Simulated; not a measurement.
Structure of amorphous Ga₃₀O₄₅ (periodic cell): The frame is taken from the quench, at a set temperature of 300 K (mean kinetic temperature of the stretch 323 K), run with the CHGNet potential and a short-range wall. O atoms were pushed apart under 1.9 Å during the dynamics, to hinder bonds among them. The volume is set by the preparation, not predicted. It is a model cell: composition and starting density were chosen by hand, and all elements were melted together. The stretch lasted under a few ps.

```xyz
75
Lattice="9.8678 0.0000 0.0000 0.0000 9.8678 0.0000 0.0000 0.0000 9.8678" Properties=species:S:1:pos:R:3 pbc="T T T"
Ga     8.8987     3.7657     5.8286
Ga     6.6378     7.9821     3.9722
Ga     2.1707     7.7976     3.8509
Ga     3.4651     5.5970     8.9456
Ga     8.8517     3.2542     2.0442
Ga     6.6225     5.7240     8.3278
Ga     1.5223     0.6799     3.4270
Ga     8.5640     9.8016     1.7193
Ga     9.3211     8.9909     5.6581
Ga     6.9920     0.1454     8.4251
Ga     1.6221     1.7301     0.6577
Ga     6.4473     7.5862     0.8527
Ga     1.2605     6.2299     6.6580
Ga     9.0770     8.0608     8.6339
Ga     0.4211     3.4120     8.6258
Ga     1.7499     3.8485     3.5294
Ga     4.2181     9.7227     5.3990
Ga     6.5372     2.8615     7.1514
Ga     3.4497     5.9895     1.9943
Ga     7.0434     1.1892     4.2566
Ga     1.5645     1.7968     6.0908
Ga     4.6600     8.2433     8.1524
Ga     4.3878     2.9594     5.2168
Ga     5.3914     3.4666     0.7997
Ga     9.2072     6.1321     3.7134
Ga     0.5846     5.8983     0.3855
Ga     2.1583     8.5936     0.3826
Ga     3.6404     1.8302     8.3310
Ga     4.1802     6.2824     5.8848
Ga     6.0027     4.9897     3.1390
O      0.5247     0.6430     5.1122
O      8.0242     1.5035     2.7361
O      0.3624     7.9256     7.0795
O      2.9803     9.5307     4.0812
O      9.7853     5.3582     5.4004
O      2.9152     5.3009     7.2194
O      7.7238     6.7904     9.3558
O      4.4673     4.2759     2.2720
O      2.4612     0.4133     9.6345
O      2.2170     5.5469     3.3373
O      0.2080     2.7205     6.9501
O      3.3223     7.4732     9.0006
O      5.3774     6.5279     1.9335
O      7.3597     8.4716     2.3140
O      2.7005     7.7754     1.9132
O      2.1687     2.8043     8.9880
O      9.3112     5.4847     1.9442
O      4.6335     2.9271     7.0104
O      0.6794     9.8022     1.9548
O      2.5918     7.0718     5.5013
O      5.9033     8.6969     9.4445
O      8.3869     9.5988     9.8258
O      2.4645     5.2831     0.5801
O      0.2200     5.2416     8.5421
O      5.2647     9.7796     7.1228
O      5.1521     4.9128     9.2144
O      5.4734     6.7527     7.1928
O      2.1943     2.2261     2.4368
O      0.5459     7.6970     0.0545
O      9.7040     3.4408     3.7870
O      7.4225     2.5471     5.5068
O      7.2694     6.1472     3.9592
O      2.9773     0.8709     6.8143
O      8.0808     8.9826     7.2883
O      9.8487     2.8069     0.5218
O      7.4352     1.9116     8.3784
O      7.7985     9.3224     4.6711
O      5.1351     1.3349     4.4247
O      0.3007     7.8288     4.0485
O      4.8369     2.0286     9.8091
O      2.5573     2.9527     5.1309
O      4.8439     4.8482     4.7995
O      5.0369     8.1305     4.8093
O      7.4262     4.5544     7.2385
O      7.0120     3.8441     1.7903
```

Level of theory: PBE, scalar-relativistic without spin-orbit coupling (plane waves to 420 eV, PAW). Sampling: the zone centre alone; Fermi-Dirac width 0.02 eV; no spin polarisation.

Question: What static pressure (without the ions' kinetic part) does the frame have on this sampling and cutoff?

Answer: -10.6 kbar

Question: Predict the force on each atom.

Answer: 
| atom | Fx | Fy | Fz |
|---|---|---|---|
| Ga1 | -0.34 | -0.08 | -0.41 |
| Ga2 | 0.22 | -0.41 | 0.22 |
| Ga3 | -0.35 | -0.31 | -1.00 |
| Ga4 | -0.16 | -0.66 | -0.81 |
| Ga5 | -1.32 | 0.63 | 0.81 |
| Ga6 | -0.22 | 0.45 | -0.45 |
| Ga7 | -0.16 | 0.23 | -0.20 |
| Ga8 | 0.94 | 0.51 | 0.91 |
| Ga9 | 0.60 | -0.67 | 1.25 |
| Ga10 | 0.35 | -0.05 | 0.15 |
| Ga11 | -0.19 | 0.78 | 1.17 |
| Ga12 | 1.50 | -0.32 | 0.87 |
| Ga13 | -0.66 | 0.49 | 0.17 |
| Ga14 | -0.83 | 0.92 | -0.09 |
| Ga15 | 0.24 | 0.37 | 0.47 |
| Ga16 | -0.45 | -1.81 | 0.31 |
| Ga17 | 1.41 | 1.04 | 1.70 |
| Ga18 | -0.40 | 0.33 | 1.08 |
| Ga19 | 1.00 | -0.44 | -0.07 |
| Ga20 | 0.37 | 0.03 | 0.49 |
| Ga21 | -0.32 | -1.04 | 1.36 |
| Ga22 | 2.27 | 1.65 | -1.60 |
| Ga23 | 0.30 | 0.87 | -0.83 |
| Ga24 | -0.14 | 0.80 | 0.00 |
| Ga25 | 0.71 | 0.44 | -0.27 |
| Ga26 | -0.35 | -0.60 | 1.46 |
| Ga27 | -0.19 | -0.01 | -0.35 |
| Ga28 | 0.99 | -0.39 | 0.48 |
| Ga29 | 1.40 | -1.14 | 0.04 |
| Ga30 | -0.20 | 0.46 | -0.71 |
| O31 | -0.08 | -0.15 | -0.91 |
| O32 | 0.50 | -0.55 | -1.23 |
| O33 | 1.00 | -1.41 | -0.67 |
| O34 | -1.99 | 0.02 | -1.06 |
| O35 | 0.51 | 0.56 | 0.98 |
| O36 | -0.91 | 0.36 | -0.51 |
| O37 | -0.30 | -0.34 | 0.69 |
| O38 | -0.25 | -1.07 | -0.43 |
| O39 | 0.35 | -1.36 | -0.11 |
| O40 | 0.01 | 0.86 | 0.09 |
| O41 | -0.77 | 0.55 | -0.57 |
| O42 | -1.36 | 0.61 | 0.83 |
| O43 | -0.11 | 0.62 | 0.15 |
| O44 | -0.60 | -0.49 | -1.20 |
| O45 | 0.45 | -0.66 | 1.95 |
| O46 | -0.39 | 0.54 | 0.06 |
| O47 | 0.93 | -0.43 | -0.76 |
| O48 | 1.73 | 0.12 | 0.75 |
| O49 | -0.63 | 0.84 | -0.30 |
| O50 | -0.23 | 0.63 | 0.05 |
| O51 | -1.03 | 1.27 | -0.45 |
| O52 | 0.26 | -0.25 | -0.91 |
| O53 | -1.29 | -0.03 | -0.46 |
| O54 | 0.38 | -0.15 | -0.16 |
| O55 | -0.73 | -0.90 | 0.66 |
| O56 | 0.95 | -0.42 | 0.96 |
| O57 | -0.74 | 0.47 | 0.18 |
| O58 | -0.78 | 0.15 | 0.57 |
| O59 | 0.16 | 0.07 | -0.06 |
| O60 | 0.54 | 0.00 | -0.54 |
| O61 | 0.44 | 0.55 | -0.61 |
| O62 | 0.95 | 0.38 | 0.37 |
| O63 | -0.55 | -0.39 | -0.25 |
| O64 | 0.17 | 0.10 | -0.11 |
| O65 | 0.03 | -0.40 | 0.10 |
| O66 | -0.49 | -0.08 | 0.03 |
| O67 | -1.15 | 0.66 | -0.32 |
| O68 | 0.39 | 0.55 | 0.36 |
| O69 | -1.18 | -0.48 | 0.40 |
| O70 | -0.53 | -0.78 | -0.73 |
| O71 | -0.73 | 1.40 | -2.23 |
| O72 | 0.47 | -0.78 | 0.05 |
| O73 | -0.02 | -1.15 | -0.23 |
| O74 | 0.75 | -1.44 | -1.08 |
| O75 | -0.17 | 0.30 | 0.53 |
(forces in eV/Å)
